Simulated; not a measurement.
Mg0.25Zn0.75O (rock salt type, (001) cell of 16 atoms) strained to MgO (held in plane at the lattice of MgO; the alloy is one fixed pattern in a 16-atom cell, repeated, and so ordered), space group Cmcm.

```
CELL_PARAMETERS angstrom
      6.01552     0.00000     0.00000
      0.00000     6.01552     0.00000
      0.00000     0.00000     4.38216
ATOMIC_POSITIONS crystal
  Zn 0.99990 0.00037 0.00000
  Mg 0.99919 0.50081 0.00000
  Zn 0.49988 0.00012 0.00000
  Zn 0.49963 0.50010 0.00000
  O  0.24705 0.25295 0.00000
  O  0.24763 0.74804 0.00000
  O  0.75196 0.25237 0.00000
  O  0.75208 0.74792 0.00000
  Mg 0.25081 0.24919 0.50000
  Zn 0.25010 0.74963 0.50000
  Zn 0.75037 0.24990 0.50000
  Zn 0.75012 0.74988 0.50000
  O  0.00237 0.00196 0.50000
  O  0.00295 0.49705 0.50000
  O  0.49792 0.00208 0.50000
  O  0.49804 0.49763 0.50000
```

The numbers are results of PBE (plane waves to 420 eV, PAW), not measurements. Scalar-relativistic, without spin–orbit coupling; PBE gaps are too small against experiment. Its k-point mesh 5×5×7, Fermi–Dirac width 0.01 eV.

Problem. List the levels next to the gap at Γ of this cell's own (folded) zone, from the top of the valence band (the table ends after a fixed count of bands, which can cut a degenerate set).

Solution. 
```tsv
band	E − E_v (eV)
v4	-0.863
v3	-0.840
v2	-0.076
v1	-0.075
c1	1.167
c2	4.075
c3	4.807
c4	5.245
```
